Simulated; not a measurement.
## The unreconstructed (001) (indexed on the two-atom tetragonal cell) surface of TiAl (top plane Al)

Method: PBE (plane waves to 420 eV, PAW).

Set-up: 20 atoms, 7.9 Å thick at the start (thin: gaps and levels are the slab's own); mesh 5x5x1; 0.1 eV smearing; dipole correction on; 8 atoms held, the rest relaxed; held to the start's symmetry, so lower structures may exist; no spin, no spin-orbit, no U.

- work function of the top face = 4.14 eV
- cost = about 70 core-seconds (a rough figure)
